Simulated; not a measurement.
Take BN in the rock salt structure (space group Fm-3m, No. 225; a = 3.503 Å; a hypothetical phase, not in the database extracts checked) as the base. Axes: x, y, z lie along the cube axes.

All numbers come from DFT with PBE, PAW potentials and a 420 eV plane-wave cutoff, no spin-orbit coupling.

Base values:

Band gap: 1.13 eV
Shortest interatomic distance: 175.2 pm

One thing is altered: a free-standing slab of 6 layers (12 atoms, 2 a layer) is cut normal to the z axis, with 15 Å of vacuum at the start, and its atoms are relaxed with the in-plane cell held at bulk.

Predict the new gap character, band gap and shortest interatomic distance.

The gap character is indirect, k = (0, 0.385, 0) in the run's primitive reciprocal basis → M–Γ (12 % along); the band gap drops by 1.02 eV (1.13 eV → 0.11 eV); the shortest interatomic distance shrinks by 18.3 pm, from 175.2 pm to 156.9 pm. The slab doesn't stay rock salt: on relaxation the two outermost layers on each face pull away from the middle as bonded double layers, and the shortest distance is the bond between the layers of such a pair. The gap is that of this split slab.

Whether these cells are dynamically stable was not tested. A zero or small gap of BN can be the functional's error rather than a property of the material. Labels are those of the standard path for the cell's own space group.
